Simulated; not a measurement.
Input:

```
Ga2O3
1.0
    1.39440    -4.63754     0.00000
    1.39440     4.63754     0.00000
    0.00000     0.00000     7.14918
Ga O
4 6
Direct
  0.24840   0.75160   0.75000
  0.75160   0.24840   0.25000
  0.00000   0.00000   0.00000
  0.00000   0.00000   0.50000
  0.36183   0.63817   0.42580
  0.63817   0.36183   0.57420
  0.63817   0.36183   0.92580
  0.36183   0.63817   0.07420
  0.10529   0.89471   0.25000
  0.89471   0.10529   0.75000
```

Computed with PBEsol, rigid bands (plane waves, PAW, scalar-relativistic). How the cell was made: cell and atoms relaxed with PBEsol.

### Question
Predict the hole conductivity mass (n e² τ/σ) at 300 K, by direction if it differs.

### Answer
2.9 (x), 4.8 (y), 0.66 (z) mₑ.

### Question
What conductivity effective mass do dilute electrons have at 300 K?

### Answer
0.193 (x), 0.21 (y), 0.187 (z) mₑ.

### Question
And the band gap?

### Answer
1.48 eV at this level; semilocal functionals usually fall short of the measured gap.

Rigid bands, one relaxation time for all states, no polarons. Spin-orbit coupling is left out.

Ga2O3 (Cmcm) is not the form stable at room temperature and pressure; it is a metastable, high-pressure, high- or low-temperature or hypothetical form.
